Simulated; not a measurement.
Relaxation of the outer planes of the (110) surface of IrAl in its 1x1 cell (cut with top plane Al + Ir, bottom plane Al + Ir), outermost plane spacing 2.13 Å in the ideal cut.

All values below come from PBE (plane waves to 420 eV, PAW).

Set-up: 24 atoms, Al12Ir12, 23.5 Å thick at the start; mesh 12x9x1; 0.1 eV smearing; dipole correction on; all atoms relaxed; held to the start's symmetry, so lower structures may exist; no spin, no spin-orbit, no U.

| plane | atoms | bulk spacing to the next (Å) | relaxed spacing (Å) | change (%) | rumpling (Å) |
|---|---|---|---|---|---|
| 1 | Ir + Al | 2.132 | 2.166 | 1.6 | 0.23 (Al outermost) |
| 2 | Ir + Al | 2.132 | 2.128 | -0.2 | 0.11 (Al outermost) |
